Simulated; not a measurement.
Response to strain in TiS2

Base system: TiS2 in the CdI2 type structure (space group P-3m1, No. 164; a = 3.410 Å, c = 5.741 Å; layered, stacked along the Cartesian z axis). Axes: x lies along a and z along c of the hexagonal cell.

Strains are applied to the cell and any free atomic positions relax; under biaxial strain the out-of-plane vector relaxes too.

The values are results of plane-wave PAW DFT at the r2SCAN+rVV10 level (unnamed code 500 eV), without spin-orbit coupling, not measurements.

Candidates:
(a) biaxial strain −4.76 %, plane normal [001], relaxed out of plane
(b) isotropic strain +1.88 %
(c) biaxial strain +1.72 %, plane normal [001], relaxed out of plane

Base values:

Band gap: 0.13 eV

Question: Order them by band gap, lowest first.

Answer: (a) biaxial strain −4.76 %, plane normal [001], relaxed out of plane (zero), (c) biaxial strain +1.72 %, plane normal [001], relaxed out of plane (0.25 eV), (b) isotropic strain +1.88 % (0.36 eV)

No phonon test of stability was made. All final runs are without spin polarisation. A zero or small gap of TiS2 can be the functional's error rather than a property of the material.
